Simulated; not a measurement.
Formation energy of the localised charge states of O on the P site (O_P) in zinc-blende GaP (start: the P site; 64-site cell, 2×2×2 shifted sampling) against the Fermi level, P-rich (Δμ(P) = 0.00 eV, Δμ(O) = -2.69 eV, bounded by P2O5 (Pnma); only phases computed here count, gases as isolated molecules at 0 K). Calculation: PBE, PAW (plane waves to 420 eV).

Charges with a result: +1, 0, −1. Others weren't obtained, and one of them could lie lower, also by skipping a charge.

Details: 64-site cell; 2×2×2 shifted k-points; host gap 1.57 eV; charged states image-corrected; finite-size errors of tenths of an eV.

```json
[
 {"E_F − E_VBM (eV)": "0.00", "q = +1": "1.67", "q = 0": "2.46", "q = −1": "3.54"},
 {"E_F − E_VBM (eV)": "0.20", "q = +1": "1.87", "q = 0": "2.46", "q = −1": "3.34"},
 {"E_F − E_VBM (eV)": "0.39", "q = +1": "2.07", "q = 0": "2.46", "q = −1": "3.15"},
 {"E_F − E_VBM (eV)": "0.59", "q = +1": "2.26", "q = 0": "2.46", "q = −1": "2.95"},
 {"E_F − E_VBM (eV)": "0.79", "q = +1": "2.46", "q = 0": "2.46", "q = −1": "2.75"},
 {"E_F − E_VBM (eV)": "0.98", "q = +1": "2.66", "q = 0": "2.46", "q = −1": "2.56"},
 {"E_F − E_VBM (eV)": "1.18", "q = +1": "2.85", "q = 0": "2.46", "q = −1": "2.36"},
 {"E_F − E_VBM (eV)": "1.38", "q = +1": "3.05", "q = 0": "2.46", "q = −1": "2.16"},
 {"E_F − E_VBM (eV)": "1.57", "q = +1": "3.25", "q = 0": "2.46", "q = −1": "1.97"}
]
```

Crossings of the lowest lines: (+1/0) at 0.78 eV; (0/−1) at 1.08 eV.
